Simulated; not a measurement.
## ZrGe (model structure, started from the WC type, P-6m2, No. 187, 2 atoms in the cell): properties by level of theory

```csv
level (code),lattice constant a (Å),lattice parameter c (Å),formation enthalpy (eV/atom)
PBE,3.176,4.516,-0.461
PBEsol,___,___,-0.526
PBE-D3(BJ),3.124,___,-0.531
r²SCAN,4.104,3.045,-0.502
```

The r²SCAN relaxation ended in a different cell shape (long a, short c) from the other three, which all kept a short a and a long c. Its row therefore doesn't show the functional's effect on one and the same structure, in lattice parameters or in formation enthalpy.

### Question
Some entries are withheld; supply them.

### Answer

- PBEsol, lattice constant a (Å): 3.127
- PBEsol, lattice parameter c (Å): 4.480
- PBE-D3(BJ), lattice parameter c (Å): 4.493

The program's density-functional and Hartree–Fock values are scalar-relativistic unless marked +SOC, with PAW data made under PBE.

The computed numbers hold no vibrational or temperature effects.

A model structure was made by putting elements into a prototype or built by hand; it is no filed structure, need not be a known phase, and can be a saddle point held by its symmetry.
